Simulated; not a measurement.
TiC, pressure series

Consider TiC in the rock salt structure (space group Fm-3m, No. 225).

```yaml
crystal:
  lattice:
    - [0.00000, 2.16392, 2.16392]
    - [2.16392, 0.00000, 2.16392]
    - [2.16392, 2.16392, 0.00000]
  atoms:
    - { symbol: Ti, position: [0.00000, 0.00000, 0.00000] }
    - { symbol: C, position: [0.50000, 0.50000, 0.50000] }
```

Cell and atoms are relaxed at each pressure.

Level of theory: Kohn–Sham DFT with the r2SCAN functional, run with PAW and 500 eV plane waves, no spin-orbit coupling.

Notes on the quantities. enthalpy: H = E + PV relative to the base's energy.

```json
[
 {"case": "base", "enthalpy": "–", "shortest interatomic distance": "216.4 pm"},
 {"case": "pressure −2 GPa", "enthalpy": "-0.13 eV/atom", "shortest interatomic distance": "[?]"},
 {"case": "pressure −1 GPa", "enthalpy": "-0.06 eV/atom", "shortest interatomic distance": "216.7 pm"},
 {"case": "pressure 0.9 GPa", "enthalpy": "+0.06 eV/atom", "shortest interatomic distance": "216.1 pm"},
 {"case": "pressure 2.1 GPa", "enthalpy": "+0.13 eV/atom", "shortest interatomic distance": "215.8 pm"},
 {"case": "pressure 4.5 GPa", "enthalpy": "+0.28 eV/atom", "shortest interatomic distance": "215.2 pm"},
 {"case": "pressure 9 GPa", "enthalpy": "+0.56 eV/atom", "shortest interatomic distance": "214.1 pm"},
 {"case": "pressure 15 GPa", "enthalpy": "+0.92 eV/atom", "shortest interatomic distance": "212.7 pm"},
 {"case": "pressure 22.5 GPa", "enthalpy": "+1.37 eV/atom", "shortest interatomic distance": "211.1 pm"},
 {"case": "pressure 30 GPa", "enthalpy": "+1.81 eV/atom", "shortest interatomic distance": "209.7 pm"}
]
```

### Question
What belongs in the blanks?

### Answer

- pressure −2 GPa, shortest interatomic distance: 217.0 pm

Load acts through the strain it causes; cell and atoms are relaxed under it. Whether these cells are dynamically stable was not tested. No other phases were tried under pressure. The final runs are not spin-polarised.
